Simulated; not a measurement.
Output of an unnamed-code run (abridged):

```
WARN dft: RAYON_NUM_THREADS=1 ignored (pool sized by the plan → 1); use --threads N
Pseudopotentials: kind: paw
Pseudopotential: Sn, paw, valence charge 14
Pseudopotential: S, paw, valence charge 6
Crystal: 3 atoms, lattice volume = 191.296 Å³
Basis set: ecut = 420.4159175005146 eV, 3705 PW (Γ), exchange–correlation on 50×50×240 points (8 copies of the dense FFT grid, shifted against one another)
Bands: 17, of which v1, the nominal top of the filled ones, is band 13 counted from 1 (12 counted from 0)
Symmetry: 1 space group operations
Space group: P1 (ITA 1), of the structure as read, at distance tolerance 5.8e-5 Å
k-points: 20 of 36 (time reversal used)
Initial density: superposition of atomic densities (neutral atoms: chi_scale 0, normalization atom), corrected by the library's trained network
Initial wavefunctions: pseudopotential atomic-orbital guess
Eigensolver: davidson
Functional: x = pbe(κ = 0.804, μ = 0.2195149727645171), c = pbe(β = 0.06672455060314922)
SCF iter   1: F=—  HF=-7829.271032 eV  |F-HF|=—  |Δ(HF+E_count)|=         —  Δρ=1.01e-3  dr2=5.01e-3  ethr=1.77e-3  ⟨swp⟩=8.6  Hψ=2326  notcnv=0
all-band conjugate gradients solve this SCF's bands
preconditioner: auto → none
SCF iter   2: F=—  HF=-7829.270662 eV  |F-HF|=—  |Δ(HF+E_count)|=   3.70e-4  S|Δr|=   2.05e-7  Δρ=1.01e-3  dr2=1.21e-2  ethr=1.93e-5  ⟨swp⟩=2.4  Hψ=783  notcnv=0
SCF iter   3: F=—  HF=-7829.269245 eV  |F-HF|=—  |Δ(HF+E_count)|=   1.42e-3  S|Δr|=   2.28e-7  Δρ=4.75e-4  dr2=1.79e-3  ethr=1.93e-5  ⟨swp⟩=2.0  Hψ=418  notcnv=0
SCF iter   4: F=—  HF=-7829.269434 eV  |F-HF|=—  |Δ(HF+E_count)|=   1.89e-4  S|Δr|=   3.08e-8  Δρ=1.66e-4  dr2=8.98e-5  ethr=6.88e-6  ⟨swp⟩=2.1  Hψ=386  notcnv=0
SCF iter   5: F=—  HF=-7829.269790 eV  |F-HF|=—  |Δ(HF+E_count)|=   3.57e-4  S|Δr|=   3.15e-9  Δρ=8.91e-5  dr2=1.47e-5  ethr=3.45e-7  ⟨swp⟩=2.7  Hψ=676  notcnv=0
SCF iter   6: F=—  HF=-7829.269861 eV  |F-HF|=—  |Δ(HF+E_count)|=   7.05e-5  S|Δr|=  6.80e-10  Δρ=4.09e-5  dr2=2.90e-6  ethr=5.64e-8  ⟨swp⟩=3.3  Hψ=650  notcnv=0
SCF iter   7: F=—  HF=-7829.269879 eV  |F-HF|=—  |Δ(HF+E_count)|=   1.82e-5  S|Δr|=  2.94e-11  Δρ=1.28e-5  dr2=4.10e-7  ethr=1.12e-8  ⟨swp⟩=2.5  Hψ=610  notcnv=0
SCF iter   8: F=-7829.269879 eV  HF=-7829.269879 eV  |F-HF|=3.35e-8  |Δ(HF+E_count)|=   1.80e-7  S|Δr|=  1.72e-10  Δρ=4.41e-6  dr2=4.79e-8  ethr=3.85e-10  ⟨swp⟩=9.2  Hψ=1919  notcnv=0
SCF 1 converged in 8 iterations: F = -7829.269879 eV  dr2 = 4.79e-8
SCF converged after 8 iterations
Stability not checked (fill_not_monotonic)
Free energy (F): -7829.269879 eV
F+E_penalty+E_count: -7829.269879 eV  (lagrangian_ev)
Harris-Foulkes:  -7829.269879 eV  (|F-HF|=3.35e-8)
Internal energy: -7829.269879 eV  (E = F + TS)
E sigma→0 (E₀):  -7829.269879 eV
Fermi energy:    -1.064218 eV
Step filling:    the computed levels leave a gap of 1.5901 eV = 8.0 smearing widths
--- Per-component energies (eV) ---
  E_band       = -340.718593
  E_kinetic    = 403.916097
  E_local      = -10259.787169  (includes V_loc(G=0)·N_el)
  E_nonlocal   = 27.329271
  E_hartree    = 5066.959176
  E_xc         = -575.797354
  E_vxc        = -270.222769  (∫ρ·V_xc dr)
  E_paw        = -5343.935315  (= ΣΔE_a)
  E_vpaw       = -375.871229  (= ΣTr[D̂ρ^β])
  E_aug_tail   = 0.000003  (compensation charges beyond the density's cutoff)
  E_ewald      = 2852.045412
  E_smearing   = 0.000000  (= −TS)
  E_closure    = 0.000000  (closes the sum)
  E_count      = 0.000000  (occupations off the electron count; not in F)
  Σ components = -7829.269879   (vs F -7829.269879, Δ=0.00e0)
--- Forces (eV/Å), atoms counted from 1 ---
  atom   1  Sn     0.16453460    -0.01922480     1.53117931
  atom   2  S     -0.02037047    -0.27092568     0.31920305
  atom   3  S     -0.14416550     0.29014585    -1.85040429
  max |Σ_I F_I| component: 2.19e-5 eV/Å
--- Stress (GPa, compression-positive) ---
        2.911200      -0.054508       0.137336
       -0.054508       2.644106      -0.666813
        0.137336      -0.666813       2.488839
  P = ⅓ Tr σ = 2.6814 GPa (26.814 kbar)
  The stress holds the Pulay correction. Without it, at fixed plane waves, as pw.x and ABINIT print it: P = 2.6637 GPa
--- Band table (eV; the first three rows and the last of 20) ---
  k-point 0: bands = ["-22.9382", "-22.9332", "-22.8791", "-22.8464", "-22.8461", "-16.0739", "-13.9035", "-6.9123", "-3.0471", "-2.9470", "-2.8076", "-2.1140", "-2.0118", "0.5844", "1.8100", "3.2199", "3.5603"]
  k-point 1: bands = ["-22.9557", "-22.9217", "-22.8647", "-22.8571", "-22.8431", "-15.7490", "-13.6781", "-7.0280", "-4.4769", "-3.6213", "-3.1246", "-2.7867", "-2.0940", "1.0486", "2.6826", "3.5915", "4.1948"]
  k-point 2: bands = ["-23.0054", "-22.9031", "-22.8788", "-22.8301", "-22.8229", "-14.8615", "-13.2617", "-8.0727", "-6.0673", "-4.4252", "-4.0939", "-2.6298", "-2.2579", "0.0842", "2.8964", "4.1654", "4.8543"]
  k-point 19: bands = ["-23.0400", "-22.8950", "-22.8912", "-22.8112", "-22.8013", "-14.1035", "-13.0955", "-9.2156", "-6.6517", "-4.6685", "-4.2535", "-2.5485", "-2.3048", "-0.3123", "2.7223", "4.2095", "4.6891"]
```

The structure:

```xyz
3
Lattice="3.6114 0.0000 0.0000 -1.8057 3.1276 0.0000 0.0000 0.0000 16.9363" Properties=species:S:1:pos:R:3 pbc="T T T"
Sn    -0.0097    -0.0079     8.4195
S     -0.0028     2.1394     9.9140
S      1.8183     0.9962     7.0710
```

Problem. Reconstruct the input of this run.

Solution. Other spellings and defaults could give the same log, and not every line can be read from it. The input that was run (DFT, PBE, plane waves, default PAW files):

Unnamed-code input:
```yaml
crystal:
  lattice:
    - [3.611423, 0.000000, 0.000000]
    - [-1.805712, 3.127584, 0.000000]
    - [0.000000, 0.000000, 16.936299]
  atoms:
    - { symbol: Sn, position: [-0.003959, -0.002537, 0.497129] }
    - { symbol: S, position: [0.341233, 0.684030, 0.585368] }
    - { symbol: S, position: [0.662726, 0.318507, 0.417504] }
basis:
  ecutwfc: 30.9 Ry
kpoints:
  mp_grid: { grid: [6, 6, 1] }
hamiltonian:
  xc: pbe
  pseudopotentials: { kind: paw }
scf:
  occupations: { method: cold, width: 0.0147 Ry }
output:
  forces: true
  eigenvalues: true
  stress: true
```

The starting cell was generated: these elements placed on a structure prototype, without a prior relaxation; it need not be a known phase or ordering of this composition. Its atoms were displaced at random. Forces in this geometry exceed 1 eV/Å.

The unnamed code is a first-principles code.
